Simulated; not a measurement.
```xyz
40
Lattice="4.0707 0.0000 0.0000 0.0000 4.0707 0.0000 0.0000 0.0000 32.2835" Properties=species:S:1:pos:R:3 pbc="T T T"
La     0.0000     0.0000     0.0362
O      2.0354     2.0354     0.0252
Sc     2.0354     2.0354     2.0808
O      2.0354     0.0000     2.0788
O      0.0000     2.0354     2.0788
La     0.0000     0.0000     4.1022
O      2.0354     2.0354     4.1049
Sc     2.0354     2.0354     6.1413
O      2.0354     0.0000     6.1404
O      0.0000     2.0354     6.1404
La     0.0000     0.0000     8.1752
O      2.0354     2.0354     8.1752
Sc     2.0354     2.0354    10.2091
O      2.0354     0.0000    10.2099
O      0.0000     2.0354    10.2099
La     0.0000     0.0000    12.2482
O      2.0354     2.0354    12.2455
Sc     2.0354     2.0354    14.2696
O      2.0354     0.0000    14.2716
O      0.0000     2.0354    14.2716
La     0.0000     0.0000    16.3142
O      2.0354     2.0354    16.3252
Nb     2.0354     2.0354    18.3621
O      2.0354     0.0000    18.0820
O      0.0000     2.0354    18.0820
Na     0.0000     0.0000    20.7956
O      2.0354     2.0354    20.2433
Nb     2.0354     2.0354    22.3656
O      2.0354     0.0000    22.3004
O      0.0000     2.0354    22.3004
Na     0.0000     0.0000    24.3169
O      2.0354     2.0354    24.3169
Nb     2.0354     2.0354    26.2682
O      2.0354     0.0000    26.3335
O      0.0000     2.0354    26.3335
Na     0.0000     0.0000    27.8383
O      2.0354     2.0354    28.3905
Nb     2.0354     2.0354    30.2717
O      2.0354     0.0000    30.5518
O      0.0000     2.0354    30.5518
```

The numbers are results of PBE (plane waves to 420 eV, PAW), not measurements. Spin–orbit coupling is left out; the runs are not spin-polarised. Its k-point mesh 9×9×1, Fermi–Dirac width 0.05 eV.

### Question
This cell holds two materials in layers. Name them, and give its gap.

### Answer
A (001) superlattice of 4 unit cells of LaScO3 and 4 of NaNbO3 (both in the cubic perovskite type), in-plane lattice that of LaScO3; the first cation plane of NaNbO3 is replaced by that of LaScO3, so both interfaces are alike; the cell holds La5O24Sc4Nb4Na3 (LaScO3 and NaNbO3 held in this type, which need not be the stable form; untilted and non-polar, as the cell's symmetry holds it, where a distortion can lie lower).
The strain of bulk NaNbO3 held on this lattice, in plane and along the normal is +2.38 %, then -0.78 % and the PBE gap of the superlattice by band count is none or nearly none, so that it is metallic at this level. The band offsets is not given, since the middle of a layer isn't like its bulk (the averaged potential bends, or planes rumple or pair).
